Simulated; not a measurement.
Abridged output:

```
Relaxation: its limit of steps is 50 (relax.max_steps)
Pseudopotential: Zr, paw, valence charge 12
Crystal: 2 atoms, lattice volume = 46.796 Å³
Basis set: ecut = 420 eV, 929 PW (Γ), exchange–correlation on 48×48×72 points (8 copies of the dense FFT grid, shifted against one another)
Bands: 16, of which v1, the nominal top of the filled ones, is band 12 counted from 1 (11 counted from 0)
Symmetry: 4 space group operations
k-points: 1276 of 4851
Functional: x = pbe(κ = 0.804, μ = 0.2195149727645171), c = pbe(β = 0.06672455060314922)
SCF iter   1: F=—  HF=-8367.703986 eV  |F-HF|=—  |Δ(HF+E_count)|=         —  Δρ=2.73e-3  dr2=1.31e-3  ethr=1.77e-3  ⟨swp⟩=4.8  Hψ=86513  notcnv=0
SCF iter   2: F=—  HF=-8367.703177 eV  |F-HF|=—  |Δ(HF+E_count)|=   8.09e-4  Δρ=1.65e-3  dr2=5.38e-4  ethr=5.46e-6  ⟨swp⟩=2.7  Hψ=45183  notcnv=0
SCF 1 converged in 7 iterations: F = -8367.703496 eV  dr2 = 2.36e-11
relax step   1: F+E_penalty+E_count = -8367.70349563 eV  Δ(F+E_penalty+E_count) = +0.000e0 eV  max|allowed force component| = 2.408e-3 eV/Å  Δτ_max = 0.0000 Å  (7 SCF iters, accepted)
SCF converged after 7 iterations
Free energy (F): -8367.703496 eV
Internal energy: -8367.633188 eV  (E = F + TS)
E sigma→0 (E₀):  -8367.668342 eV
Entropy (-TS):   -0.070308 eV (-35.154 meV/atom)
Fermi energy:    13.892932 eV
--- Forces (eV/Å), atoms counted from 1 ---
  atom   1  Zr    -0.00000000    -0.00240760    -0.00012030
  atom   2  Zr     0.00000000     0.00240760     0.00012030
--- Stress (GPa, compression-positive) ---
       -0.042877       0.000000      -0.000000
        0.000000       0.017824       0.606899
       -0.000000       0.606899       0.015984
  P = ⅓ Tr σ = -0.0030 GPa (-0.030 kbar)
--- Relaxed structure (1 steps of the walk, 1 accepted, 0 SCFs on fresh bases) ---
  atoms:
    - { symbol: Zr, position: [0.3333333333499999, 0.6666666667, 0.7500000000000001] }
    - { symbol: Zr, position: [0.6666666666499999, 0.33333333329999987, 0.25000000000000006] }
```

Problem. What was computed, and what are the main results?

Solution. Zr, 2 atoms in the cell, with PBE, spin-orbit coupling left out. The last SCF converged to F = -8367.703496 eV, or -4183.8517 eV per atom, at a pressure of 0.00 GPa. The total energy compares only with runs of the same code, potentials and settings.

The cells carry an imposed strain or load. Whether these cells are dynamically stable was not tested. All final runs are without spin polarisation. The cell was made from Zr in the hcp (Mg type) structure (space group P6_3/mmc, No. 194) by this change: tensor shear ε_yz = −1.20 %.

Keys are those of the program.
